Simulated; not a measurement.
Rb2MnF5: magnetic orders

Consider Rb2MnF5 (space group P4/mmm, No. 123; a = 6.019 Å, c = 4.180 Å; ferromagnetic; a cell from a computed database, its experimental status unchecked).

Each order is relaxed in cell and atoms; arrows give the starting signs on the magnetic atoms.

All numbers come from PBEsol+U (U_eff on d states: Mn 3.90 eV) (plane waves to 420 eV, PAW, no SOC).

Notes on the quantities. gap character: in this cell's own zone, which can be folded; energy relative to the base: σ→0.

```tsv
case	gap character	band gap	energy relative to the base
base	direct at A	1.18 eV	0 meV/atom
↑↓ start, q = (0, 1/2, 0), 16 atoms	direct at S	1.28 eV	0 meV/atom
↑↓ start, q = (1/2, 1/2, 0), 16 atoms	indirect, A → Z	1.35 eV	0 meV/atom
non-magnetic	[?]	[?]	[?]
↑↓ start, q = (0, 1/2, 1/2), 16 atoms	direct at R	2.14 eV	-5 meV/atom
↑↓ start, q = (0, 0, 1/2), 16 atoms	direct at A	2.04 eV	-5 meV/atom
```

**Question.** What belongs in the blanks?

**Answer.** 
- non-magnetic, gap character: indirect, Z → Γ
- non-magnetic, band gap: 1.33 eV
- non-magnetic, energy relative to the base: +0.365 eV/atom

Other magnetic orders, which the real material may have, were not ruled out. Stability against distortions was not tested. A gap here joins edges of opposite spin (a spin-flip gap). Spin-polarised in the final run: ↑↓ start, q = (0, 1/2, 0), 16 atoms, base, ↑↓ start, q = (1/2, 1/2, 0), 16 atoms, ↑↓ start, q = (0, 1/2, 1/2), 16 atoms and ↑↓ start, q = (0, 0, 1/2), 16 atoms; the other runs are not. The U values are a database's picks, fitted on other projectors than the ortho-atomic ones used here. Labels are those of the standard path for the cell's own space group.

The program is a quantum-chemistry and plane-wave code.
